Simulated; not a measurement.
Results of RPBE (PAW) for AlB2-type AlB₂.

Numerical settings: plane-wave cutoff 520 eV, 24×24×18 k mesh (along the axes of the cell as run), Fermi–Dirac smearing 0.05 eV, scalar-relativistic PAW data made under PBE.

Equation-of-state points:

| V (Å³/atom) | E − E_lowest (meV/atom) | P (GPa) |
|---|---|---|
| 8.402 | 8.03 | 7.61 |
| 8.578 | 1.94 | 3.61 |
| 8.753 | 0.00 | 0.00 |
| 8.928 | 1.81 | -3.27 |
| 9.103 | 7.03 | -6.23 |

### Question
Estimate the bulk modulus from the pressures at 8.578 and 8.928 Å³/atom, and compare it with a fit to all energies.

### Answer
B = −V dP/dV. Between V = 8.578 and 8.928 Å³/atom, dP/dV = (-3.27 − (3.61))/(8.928 − 8.578) = -19.7 GPa per Å³/atom; at the midpoint 8.753 Å³/atom this gives B ≈ 172 GPa. The third-order Birch–Murnaghan fit gives V0 = 8.753 Å³/atom, B0 = 172 GPa, B′ = 3.9, which lies within 1 % of that estimate.

Shape and atoms are relaxed at each volume.

Measured, for comparison: bulk modulus 170 ± 1 GPa (300 K, no zero-point or thermal correction, Al-deficient sample, Al0.89B2; as tabulated in Loa et al. (2002), arXiv:cond-mat/0206051). Computed (rounded) less measured: bulk modulus +1 %. A static lattice is as a rule a little smaller and stiffer than an uncorrected measurement, which narrows the difference in the bulk modulus and would widen misses of the other sign.

Note: the bulk modulus comes from volumes at which shape and atoms were relaxed.

Static lattice: no zero-point or thermal effects.

The program is a first-principles code.
